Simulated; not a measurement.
Cubic perovskite TlCdF₃ was calculated with r²SCAN (PAW).

Run with plane-wave cutoff 560 eV, 8×8×8 k mesh, Fermi–Dirac smearing 0.01 eV, scalar-relativistic PAW data made under PBE.

Properties against volume:

| V (Å³/atom) | P (GPa) | direct gap at Γ (eV) | smallest gap on the k mesh (eV) |
|---|---|---|---|
| 16.110 | 5.01 | 8.092 | 4.165 |
| 16.453 | 3.14 | 7.846 | 4.214 |
| 16.796 | 1.48 | 7.610 | 4.257 |
| 17.138 | 0.00 | 7.385 | 4.294 |
| 17.481 | -1.32 | 7.170 | 4.327 |
| 17.824 | -2.49 | 6.963 | 4.354 |
| 18.167 | -3.52 | 6.765 | 4.377 |

The fundamental gap (4.29 eV at the equilibrium volume, with added k points) lies elsewhere than Γ–Γ.

Spin–orbit coupling is not included; with these elements it can move the gap by several tenths of an eV or more.
